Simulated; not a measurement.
We consider SiGe (P6₃mc, No. 186, 4 atoms in the cell; start mp-978534), described by G0W0@PBEsol (plane waves, hard PAW, contour deformation).

The cell is the one relaxed with PBEsol. Conventional cell: a = 3.9063 Å, b = 3.9063 Å, c = 6.4283 Å, α = 90.00°, β = 90.00°, γ = 120.00°.

The quasiparticle gap at Γ at a fixed k mesh 3×3×2:

```tsv
response cutoff	value (eV)
150 eV, 651 empty bands	0.976
200 eV, 1002 empty bands	0.986
250 eV, 1401 empty bands	0.991
300 eV, 1841 empty bands	0.994
```

**Question.** Taking the value to converge with the response cutoff E as E^(−3/2), extrapolate from the last two rows.

**Answer.** With y = y∞ + c/w and weights w = 3953 and 5196 for the last two rows, y∞ = (w2 y2 − w1 y1)/(w2 − w1) = (5196 × 0.994 − 3953 × 0.991)/1243 = 1.004 eV, which lies 0.010 beyond the last row. Successive pairs of rows give 1.005, 1.004, 1.004. The limit also hangs on the law assumed, so its last digits aren't firm.

The other settings are not extrapolated, so this is the limit in one setting alone.

Spin–orbit coupling is not included.

Note: filled d or f shells below the valence bands can shift G0W0 gaps through exchange with them, which wasn't tested here.

A start named mp-… is a Materials Project structure, which need not be a measured phase.

The program is a quantum-chemistry and plane-wave code.
